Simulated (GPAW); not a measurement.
# Convergence test for PtSe₂ (P-3m1, 3 atoms in the cell)

```
PtSe2
1.0
    3.64222     0.00000     0.00000
   -1.82111     3.15426     0.00000
    0.00000     0.00000     5.70251
Pt Se
1 2
Direct
  0.00000   0.00000   0.00000
  0.66667   0.33333   0.77461
  0.33333   0.66667   0.22539
```

Method: PBE, GPAW PAW datasets PBE (gpaw-data 1.0.1) (plane waves; GPAW).

The starting cell comes from a database of computed structures (which also holds hypothetical and non-ambient phases and stackings), without a prior relaxation at this level. Its lattice was rescaled by a random factor within 2.5 % of one. Spin-orbit coupling is off. In the base run, with a pressure of about 10 GPa the cell is away from its equilibrium volume at this level. In the base run, forces exceed 1 eV/Å.

Held fixed: mode = pw; xc = PBE; kpts = 7 7 4; mesh shift (steps) = 0.5 0.5 0.5; occupations.name = methfessel-paxton; occupations.width = 0.01 eV; occupations.order = 0; nbands = -4; convergence.density = 1e-05 e/electron; convergence.energy = 1e-05 eV/electron; convergence.bands = -2; symmetry.symmorphic = false; symmetry.tolerance = 0.0005; maxiter = 150.

ΔF is the free energy per atom less that of the last row (1100 eV).

```json
[
 {"ecut": "220 eV", "ΔF (meV/atom)": "347.0", "pressure (GPa)": "7.30", "largest force (eV/Å)": "1.059", "gap on the mesh (eV)": "0.696", "plane waves": "500", "iterations": "22"},
 {"ecut": "275 eV", "ΔF (meV/atom)": "178.4", "pressure (GPa)": "6.84", "largest force (eV/Å)": "1.021", "gap on the mesh (eV)": "0.672", "plane waves": "695", "iterations": "26"},
 {"ecut": "330 eV", "ΔF (meV/atom)": "73.1", "pressure (GPa)": "8.14", "largest force (eV/Å)": "1.015", "gap on the mesh (eV)": "0.658", "plane waves": "909", "iterations": "25"},
 {"ecut": "385 eV", "ΔF (meV/atom)": "25.5", "pressure (GPa)": "9.37", "largest force (eV/Å)": "1.028", "gap on the mesh (eV)": "0.654", "plane waves": "1131", "iterations": "37"},
 {"ecut": "440 eV", "ΔF (meV/atom)": "8.4", "pressure (GPa)": "9.99", "largest force (eV/Å)": "1.031", "gap on the mesh (eV)": "0.653", "plane waves": "1387", "iterations": "30"},
 {"ecut": "495 eV", "ΔF (meV/atom)": "3.1", "pressure (GPa)": "10.21", "largest force (eV/Å)": "1.033", "gap on the mesh (eV)": "0.652", "plane waves": "1663", "iterations": "29"},
 {"ecut": "550 eV", "ΔF (meV/atom)": "1.40", "pressure (GPa)": "10.29", "largest force (eV/Å)": "1.028", "gap on the mesh (eV)": "0.652", "plane waves": "1932", "iterations": "37"},
 {"ecut": "630 eV", "ΔF (meV/atom)": "0.81", "pressure (GPa)": "10.33", "largest force (eV/Å)": "1.030", "gap on the mesh (eV)": "0.652", "plane waves": "2369", "iterations": "32"},
 {"ecut": "715 eV", "ΔF (meV/atom)": "0.56", "pressure (GPa)": "10.32", "largest force (eV/Å)": "1.031", "gap on the mesh (eV)": "0.652", "plane waves": "2862", "iterations": "25"},
 {"ecut": "825 eV", "ΔF (meV/atom)": "0.27", "pressure (GPa)": "10.32", "largest force (eV/Å)": "1.029", "gap on the mesh (eV)": "0.652", "plane waves": "3552", "iterations": "25"},
 {"ecut": "960 eV", "ΔF (meV/atom)": "0.06", "pressure (GPa)": "10.32", "largest force (eV/Å)": "1.028", "gap on the mesh (eV)": "0.652", "plane waves": "4446", "iterations": "32"},
 {"ecut": "1100 eV", "ΔF (meV/atom)": "0.00", "pressure (GPa)": "10.33", "largest force (eV/Å)": "1.027", "gap on the mesh (eV)": "0.652", "plane waves": "5445", "iterations": "29"}
]
```

Pressure within 0.2 GPa of the last row: from ecut = 495 eV on; the one before it is off by 0.34 GPa. The value it settles on is 10.3 GPa at this level of theory and with the other settings as held.

Gaps are taken between levels on the mesh.
